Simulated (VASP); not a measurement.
**Li2O: transverse stress against strain**

Li2O (antifluorite, Fm-3m, 8.218 Å³/atom and stress up to 0.01 GPa in the relaxed cell, cube axes along x, y and z) under an equal strain ε along x and y, with z held. PBE in VASP (plane waves, PAW), 600 eV, 12×12×12 Γ-centred mesh, Gaussian smearing 0.05 eV; ions are relaxed, or left where forces stay under 0.02 eV/Å, within the symmetry of each cell. Stress is positive for a compressed cell.

Here s stands for strain and y for stress zz.

| strain (%) | stress zz (GPa) |
|---|---|
| -3.00 | ? |
| -1.50 | 0.70 |
| -1.00 | 0.45 |
| -0.50 | 0.21 |
| 0.00 | 0.00 |
| 0.50 | -0.20 |
| 1.00 | -0.37 |
| 1.50 | -0.54 |

Q: Fit y against s with a straight line, and predict the withheld value at s = -3.00.

A: Means: s 0, y 0.036. About the means, the sum of products is -2.8850 and the sum of squares of s is 7.0000; the slope is their ratio. Least squares gives y = 0.036 - 0.4121·s. Residuals (row less fit): 0.046, 0.002, -0.032, -0.036, -0.030, 0.006, 0.042; standard error 0.038 (degrees of freedom: 5). The slope gives the elastic constant 2C12 = 41 ± 1 GPa (± standard error of the fit, which holds the terms cut off). At the withheld row, y = 0.036 - 0.4121 × (-3.0) = 1.272 GPa. The calculation gives 1.58 GPa, 0.308 GPa above the prediction (14.5 % of the range of y in the table). The row lies outside the fitted rows, so this is an extrapolation. From the scatter of the fitted rows alone, a prediction at this place has a standard error of 0.059 GPa, so the miss is 5.2 times that.

A polynomial of degree 2 through the 12 other runs of the series gives 1.56 there, so most of the miss is curvature that the fit leaves out. Rows are the converged runs of the series near zero and its far end, less any whose ions stayed unrelaxed beside relaxed ones; series whose fitted rows scatter by over a few per cent of the range, as at a crossing or softening among them, aren't shown in this form. Most that stay on the fit to the last digits aren't either.
